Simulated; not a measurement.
BP under load (space group Imm2), PBEsol with spin-orbit coupling, rigid bands. Condition of this run: uniaxial stress along [110] of 2 GPa (compression positive) (the target of the relaxation). Band gap 1.05 eV, N_c = 3.01e19 cm⁻³ and N_v = 1.22e19 cm⁻³ at 300 K, conductivity masses along x (a = (-0.01, 2.25, 2.26) Å; b = (2.25, -0.01, 2.26) Å; c = (2.25, 2.25, 0.00) Å) of 0.384 mₑ (electrons) and 0.409 mₑ (holes). Take k_BT = 0.02585 eV.

### Question
Find the intrinsic carrier density and the intrinsic Fermi level.

### Answer
n_i = √(N_c N_v) exp(−E_g/2k_BT) = 1.92e19 × exp(−20.31) = 2.9e10 cm⁻³. The level lies (k_BT/2) ln(N_v/N_c) = -12 meV from mid-gap (positive towards the conduction band). Each 0.1 eV added to the gap lowers n_i by a factor of 6.9.

### Question
A film of it is 5 nm thick, with its normal along x. Estimate the confinement energies in an infinite well.

### Answer
ħ²π²/(2m t²) = 0.376 eV·nm²/(m/mₑ × t²) gives 39.2 meV for electrons and 36.8 meV for holes, so the gap would widen to about 1.13 eV. Finite barriers and nonparabolic bands lower this, and with several valleys or bands the heaviest mass along the normal sets the lowest level, not this average.

### Question
What built-in voltage has an abrupt junction with N_A = 1e17 and N_D = 1e18 cm⁻³, all dopants ionised?

### Answer
V_bi = E_g/e − (k_BT/e) ln(N_c N_v/(N_A N_D)) = 1.05 − 0.02585 × 8.21 = 0.84 V, for the computed gap.

Rigid bands with the computed gap; masses take one relaxation time for all states.
